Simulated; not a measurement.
## Energy of ZrSi (space group No. 221) less that of ZrSi (space group No. 63), by level of theory

The cell in space group No. 221 is a hypothetical CsCl-type structure; the one in No. 63 is of the CrB type. No measured value is used here.

Task: Put these levels in order of the energy of ZrSi (space group No. 221) less that of ZrSi (space group No. 63) that they give for ZrSi, smallest first: PBE, PBE-D3(BJ), PBEsol.

Result: PBE (594 meV/atom), PBEsol (600 meV/atom), PBE-D3(BJ) (609 meV/atom)

Each level is taken at its own relaxed cell. The program's density-functional and Hartree–Fock values are scalar-relativistic unless marked +SOC, with PAW data made under PBE.
